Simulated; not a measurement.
This concerns the energy of the planar defects of cell A: its excess over the perfect crystal divided by two times its cross-section, so a mean of the two. Reaction: 32 Mo (bcc) → cell A.

Cell A: a periodic cell of Mo (bcc, Im-3m) with two planar defects, composition Mo32, 17.3 Å² in cross-section and 29.8 Å long, its in-plane vectors held at the host's; spin state with PBE: run without spin, k-point mesh 9×9×1.
```
Mo
1.0
    4.46920     0.00000     0.10569
    2.23460     3.87152     0.05285
   -0.77174     0.00000    29.74348
Mo
32
Cartesian
  5.33438   2.72477   0.85980
  3.11624   1.43509   0.10030
  3.05426   1.43594   2.67982
  0.84153   0.14676   1.68953
  0.77604   0.14747   4.42995
  5.26693   2.72776   3.62770
  5.20191   2.72796   6.36501
  2.98897   1.43700   5.39870
  2.92378   1.43810   8.14153
  0.71107   0.14660   7.17275
  0.64528   0.14547   9.89146
  5.13680   2.72794   9.10224
  5.06883   2.72447  11.86996
  2.85781   1.43716  10.88177
  2.77397   1.39815  13.74787
  0.58309   0.14443  12.47111
  2.43182   1.36117  27.39569
  2.38811   3.97897  28.61961
  2.47195   3.93996  25.75351
  4.68296   2.65265  26.74169
  4.75093   2.64918  23.97398
  2.49401   1.36013  24.81604
  2.55980   1.35900  22.09733
  2.53791   3.93902  23.01327
  2.60310   3.94012  20.27044
  4.81604   2.64916  21.23675
  4.88106   2.64936  18.49944
  2.62477   1.35812  19.35453
  2.69026   1.35884  16.61411
  2.66839   3.94118  17.55156
  2.73037   3.94203  14.97203
  4.94851   2.65235  15.73154
```

Reference: Mo (bcc, Im-3m), 1 atom in the cell, a perfect crystal on lattice vectors that match the other cells'; spin state with PBE: run without spin, k-point mesh 9×9×39 on the run's own vectors.

All numbers come from an electronic-structure code, plane waves with PAW, the program's default PAW set, cutoff 420 eV, 500 eV for r2SCAN. The structures are at rest with PBE, within the held lattices; other levels are single points on them. Neutral cells; Fermi-Dirac smearing of at most 0.10 eV in the solids, energies taken to zero width. The lattices are those relaxed with PBE, so at other levels the solids can be strained, which adds to the spread. Larger cells are relaxed from a start prepared with the learned potential CHGNet, on a coarser mesh till forces fall under 0.03 eV/Å, which some starts already meet. A dispersion term (D3(BJ), or D4 for r2SCAN) was computed beside these levels and is taken off wherever the name lacks it. No zero-point or thermal terms. Cells are local rest points, mostly with their start's symmetry. No correction for cell size. The meshes may leave some tens of mJ/m² unsettled. Cell A has symmetry Cc and got no random move, so less symmetric positions, which may lie lower, weren't tried. Values are rounded to 10 mJ/m².

Predict the value from PBE.

1820 mJ/m², for 32 Mo (bcc) → cell A.

What do the other levels give, and how wide is the spread?


```csv
Functional,value (mJ/m²),less PBE
r2SCAN,2000,180
```

The levels span 180 mJ/m², from PBE (1820) to r2SCAN (2000).
